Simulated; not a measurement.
Electronic density of states of amorphous In9Ga9Zn9O38Ti, density 5.79 g/cm³, on a 2×2×2 Γ-centred mesh with a Gaussian width of 0.1 eV; energies count from the Fermi level, whose place inside the gap is arbitrary. Cell and mesh are small, so fine structure isn't converged. These are PBE, scalar-relativistic without spin-orbit coupling (plane waves to 420 eV, PAW) values and carry that method's errors. Sampling: a 2×2×2 Γ-centred mesh; Fermi-Dirac width 0.02 eV; no spin polarisation. At PBE the levels at the filled edge of the gap are localised (band-tail or defect states).

The cell was made by melting and quenching with the CHGNet potential and then relaxed with DFT. O atoms were pushed apart under 1.9 Å during the dynamics, to hinder bonds among them. The hot cell started wider than the set density and was brought back towards it in steps. It is the lowest in DFT energy of 2 quenches. It is a model cell: composition and starting density were chosen by hand, and all elements were melted together. No dispersion term was used. Its density started from a set value of 5.79 and ended at 5.79 g/cm³. The simulated quench (nominally 260 K/ps over its main leg) is rapid and tends to freeze in more defects than a deposited or slowly cooled glass has. One small periodic cell is one sample of the glass; other quenches scatter about these values. The volume was held where the preparation left it and the shape relaxed, at a PBE pressure of 1.4 GPa. Stress components on the final sampling reach 1.4 GPa.

(E - EF (eV), states/(eV atom)): (-12.00, 0.01); (-11.90, 0.00); (-11.80, 0.00); (-11.70, 0.00); (-11.60, 0.00); (-11.50, 0.00); (-11.40, 0.00); (-11.30, 0.00); (-11.20, 0.00); (-11.10, 0.00); (-11.00, 0.00); (-10.90, 0.00); (-10.80, 0.00); (-10.70, 0.00); (-10.60, 0.00); (-10.50, 0.00); (-10.40, 0.00); (-10.30, 0.00); (-10.20, 0.00); (-10.10, 0.00); (-10.00, 0.00); (-9.90, 0.00); (-9.80, 0.00); (-9.70, 0.00); (-9.60, 0.00); (-9.50, 0.00); (-9.40, 0.00); (-9.30, 0.00); (-9.20, 0.00); (-9.10, 0.00); (-9.00, 0.00); (-8.90, 0.00); (-8.80, 0.00); (-8.70, 0.00); (-8.60, 0.00); (-8.50, 0.00); (-8.40, 0.00); (-8.30, 0.00); (-8.20, 0.00); (-8.10, 0.00); (-8.00, 0.00); (-7.90, 0.00); (-7.80, 0.00); (-7.70, 0.00); (-7.60, 0.00); (-7.50, 0.00); (-7.40, 0.00); (-7.30, 0.00); (-7.20, 0.05); (-7.10, 0.13); (-7.00, 0.19); (-6.90, 0.30); (-6.80, 0.30); (-6.70, 0.24); (-6.60, 0.31); (-6.50, 0.36); (-6.40, 0.36); (-6.30, 0.42); (-6.20, 0.46); (-6.10, 0.49); (-6.00, 0.63); (-5.90, 0.75); (-5.80, 0.84); (-5.70, 0.98); (-5.60, 1.08); (-5.50, 1.14); (-5.40, 1.20); (-5.30, 1.23); (-5.20, 1.26); (-5.10, 1.26); (-5.00, 1.20); (-4.90, 1.16); (-4.80, 1.01); (-4.70, 0.85); (-4.60, 0.81); (-4.50, 0.71); (-4.40, 0.68); (-4.30, 0.63); (-4.20, 0.60); (-4.10, 0.61); (-4.00, 0.61); (-3.90, 0.62); (-3.80, 0.62); (-3.70, 0.57); (-3.60, 0.55); (-3.50, 0.59); (-3.40, 0.62); (-3.30, 0.62); (-3.20, 0.64); (-3.10, 0.64); (-3.00, 0.68); (-2.90, 0.69); (-2.80, 0.70); (-2.70, 0.73); (-2.60, 0.71); (-2.50, 0.75); (-2.40, 0.84); (-2.30, 0.81); (-2.20, 0.78); (-2.10, 0.79); (-2.00, 0.79); (-1.90, 0.80); (-1.80, 0.83); (-1.70, 0.89); (-1.60, 0.89); (-1.50, 0.89); (-1.40, 0.93); (-1.30, 0.97); (-1.20, 0.91); (-1.10, 0.87); (-1.00, 0.93); (-0.90, 0.87); (-0.80, 0.64); (-0.70, 0.52); (-0.60, 0.43); (-0.50, 0.19); (-0.40, 0.03); (-0.30, 0.00); (-0.20, 0.00); (-0.10, 0.00); (0.00, 0.00); (0.10, 0.00); (0.20, 0.00); (0.30, 0.00); (0.40, 0.01); (0.50, 0.02); (0.60, 0.01); (0.70, 0.00); (0.80, 0.00); (0.90, 0.00); (1.00, 0.00); (1.10, 0.00); (1.20, 0.00); (1.30, 0.00); (1.40, 0.00); (1.50, 0.03); (1.60, 0.06); (1.70, 0.03); (1.80, 0.04); (1.90, 0.05); (2.00, 0.03); (2.10, 0.06); (2.20, 0.07); (2.30, 0.07); (2.40, 0.08); (2.50, 0.10); (2.60, 0.08); (2.70, 0.11); (2.80, 0.12); (2.90, 0.12); (3.00, 0.13); (3.10, 0.18); (3.20, 0.26); (3.30, 0.20); (3.40, 0.19); (3.50, 0.20); (3.60, 0.21); (3.70, 0.21); (3.80, 0.18); (3.90, 0.15); (4.00, 0.14); (4.10, 0.17); (4.20, 0.21); (4.30, 0.23); (4.40, 0.24); (4.50, 0.24); (4.60, 0.26); (4.70, 0.29); (4.80, 0.31); (4.90, 0.28); (5.00, 0.22); (5.10, 0.27); (5.20, 0.34); (5.30, 0.34); (5.40, 0.29); (5.50, 0.24); (5.60, 0.29); (5.70, 0.31); (5.80, 0.34); (5.90, 0.38); (6.00, 0.28); (6.10, 0.26); (6.20, 0.35); (6.30, 0.38); (6.40, 0.37); (6.50, 0.33); (6.60, 0.35); (6.70, 0.37); (6.80, 0.37); (6.90, 0.38); (7.00, 0.32); (7.10, 0.29); (7.20, 0.36); (7.30, 0.31)

The level gap on this mesh is 1.04 eV; the broadening fills part of it in the curve. The small separate peak near 0.5 eV is the bottom of the dispersive conduction band, caught at Γ only, and no defect level; the empty stretch above it comes from the coarse mesh.
